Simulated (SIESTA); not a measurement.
SIESTA is run on KNa2AsF6 (Fm-3m, 10 atoms in the cell), and the run fails. The aim is a self-consistent single point with DFT, GGA PBEsol, numerical atomic orbitals TZP, PseudoDojo PBEsol standard norm-conserving potentials (rewritten from UPF to PSML).

Cell that was meant: a = 6.4128 Å, b = 6.4128 Å, c = 6.4128 Å, α = 60.00°, β = 60.00°, γ = 60.00°.

Part of the input:

```
NumberOfAtoms                10
NumberOfSpecies              4
%block ChemicalSpeciesLabel
  1 20 K
  2 11 Na
  3 33 As
  4 9 F
```

Output, abridged:

```
reinit: Reading from file input.fdf

reinit: System Name: KNa2AsF6
reinit: System Label: KNa2AsF6

Vna: chval, zval:   10.00000   9.00000
You might have an extra low-lying basis orbital
Total charge in occupied basis states different from valence charge

Stopping Program from Node:    0
Stopping Program from Node:    0
```

### Question
From the input and messages shown, name the fault and mend the input.

### Answer
The fault is an atomic number that does not match the species' potential; here the program stops on it instead of giving results. To fix it, correct the number. The program stopped before any SCF iteration.

An input that runs soundly differs in these lines (not the only fix; some lines may just follow from the change or write a value another way):
```diff
-  1 20 K
+  1 19 K
```

With that input, the run converged in 11 iterations: free energy E − TS -10194.1878 eV; top of the valence band (on the code's own zero) -5.68 eV; gap on the k-point mesh 3.07 eV; pressure -3.20 GPa; largest force (vector length) 0.007 eV/Å (DFT, GGA PBEsol, numerical atomic orbitals TZP, PseudoDojo PBEsol standard norm-conserving potentials (rewritten from UPF to PSML)).

On the sound input: the starting cell comes from a database of computed structures (which also holds hypothetical and non-ambient phases and stackings), without a prior relaxation at this level. Values carry the incompleteness of an atom-centred basis. The basis of the alkali or alkaline-earth atoms may lack their empty d shell, which can raise the gap. With a pressure of about -3 GPa the cell is away from its equilibrium volume at this level.
